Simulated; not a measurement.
# LiF, thickness series

The reference is LiF in the rock salt structure (space group Fm-3m, No. 225; a = 4.068 Å). Axes: x, y, z lie along the cube axes.

Free-standing slabs (2 atom(s) a layer) normal to the z axis with 15 Å of vacuum; in-plane cell held at bulk.

All numbers come from DFT with PBE, PAW potentials and a 420 eV plane-wave cutoff, no SOC.

Notes on the quantities. layer's space group: with vacuum.

```tsv
variant	smallest direct gap	layer's space group	thickness between the outermost nuclei	band gap
base	8.83 eV	–	–	8.83 eV
1 layer	6.38 eV	P4/mmm (No. 123)	–	6.10 eV
2 layers	6.86 eV	P4/nmm (No. 129)	2.08 Å	6.78 eV
3 layers	6.90 eV	P4/mmm (No. 123)	4.11 Å	6.80 eV
4 layers	6.94 eV	P4/nmm (No. 129)	6.15 Å	6.83 eV
5 layers	6.95 eV	P4/mmm (No. 123)	8.18 Å	6.83 eV
6 layers	6.95 eV	P4/nmm (No. 129)	10.21 Å	6.84 eV
7 layers	6.96 eV	P4/mmm (No. 123)	12.25 Å	6.84 eV
```

Whether these cells are dynamically stable was not tested.
